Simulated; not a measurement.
**Effective masses and thermopower of AlP under load (space group I-4m2)**

Input:

```yaml
crystal:
  lattice:
    - [0.00000, 2.75939, 2.71955]
    - [2.75939, 0.00000, 2.71955]
    - [2.75939, 2.75939, 0.00000]
  atoms:
    - { symbol: Al, position: [0.00000, 0.00000, 0.00000] }
    - { symbol: P, position: [0.75000, 0.75000, 0.75000] }
```

These are r2SCAN with spin-orbit coupling, rigid bands (plane waves, PAW) values and carry that method's errors. Condition of this run: biaxial stress xx = yy = -1 GPa (compression positive) (the target of the relaxation). Cell: cell and atoms relaxed with r2SCAN, then loaded as said.

```json
{
  "band_gap": "1.83 eV",
  "electron conductivity mass (300 K, dilute)": "0.28 (x), 0.28 (y), 0.67 (z) mₑ",
  "hole conductivity mass (300 K, dilute)": "0.68 (x), 0.68 (y), 0.62 (z) mₑ",
  "effective density of states N_c (300 K)": "6.5e18 cm⁻³",
  "effective density of states N_v (300 K)": "2.3e19 cm⁻³",
  "density_of_states_mass_electrons": "0.41 mₑ",
  "density_of_states_mass_holes": "0.93 mₑ",
  "Seebeck coefficient, n-type 1e19 cm⁻³, 300 K": "-225 μV/K",
  "best n-type power factor at 300 K for τ = 10 fs (best axis; densities from 1e16 to 1e21 cm⁻³ tried, whether or not they can be reached)": "7.8 μW/(cm·K²) at 1e20 cm⁻³",
  "Seebeck coefficient, p-type 1e19 cm⁻³, 300 K": "363 μV/K",
  "best p-type power factor at 300 K for τ = 10 fs (best axis; densities from 1e16 to 1e21 cm⁻³ tried, whether or not they can be reached)": "21 μW/(cm·K²) at 3e20 cm⁻³"
}
```

Rigid bands; masses and Seebeck coefficients take one relaxation time τ for all states and one kind of carrier; polarons and phonon drag are left out.
